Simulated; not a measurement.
Base system: LiNbO$_{3}$ (space group R-3c, No. 167; a = 5.185 Å, c = 13.689 Å (hexagonal axes)). This is the paraelectric high-temperature phase, kept centrosymmetric here; the ground state of LiNbO$_{3}$ is the ferroelectric R3c phase. Axes: x lies along a and z along c of the hexagonal cell.

Computed with Kohn–Sham DFT with the r2SCAN functional, run with PAW and 500 eV plane waves, no spin-orbit coupling.

Strains are applied to the cell and any free atomic positions relax; under biaxial strain the out-of-plane vector relaxes too; under stress the whole cell relaxes.

One change was made to it. Results:

| quantity | base | after |
|---|---|---|
| band gap | 2.97 eV | 2.98 eV |
| width of the top valence band | 0.36 eV | 0.45 eV |

Which of these changes matches the shifts?
A. biaxial strain +0.76 %, plane normal [001], relaxed out of plane
B. uniaxial stress, 8 GPa compression along z
C. isotropic strain −0.64 %
D. isotropic strain −5.05 %

B, uniaxial stress, 8 GPa compression along z. For comparison, the width of the top valence band in the other runs: isotropic strain −0.64 % gives 0.36 eV; isotropic strain −5.05 % gives 0.57 eV; biaxial strain +0.76 %, plane normal [001], relaxed out of plane gives 0.36 eV.

Beyond what the load breaks, stability against distortions was not tested.
